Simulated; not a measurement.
The reference is Au in the fcc (Cu type) structure (space group Fm-3m, No. 225; a = 4.083 Å; relaxed with 0.1 eV smearing). Axes: x, y, z lie along the cube axes.

Method: PBEsol (PAW, scalar-relativistic without spin-orbit coupling).

For the base:

The volume per atom is 17.02 Å³.

Modification: tensile biaxial strain of 1.00 % in the plane normal to [001], as in epitaxy on a mismatched substrate; the out-of-plane cell vector and the atoms relax.

Problem. What happens to the volume per atom and energy relative to the base?

Solution. The volume per atom rises by 0.048 Å³ to 17.06 Å³; the energy rises by 0.8 meV/atom.

Whether these cells are dynamically stable was not tested.
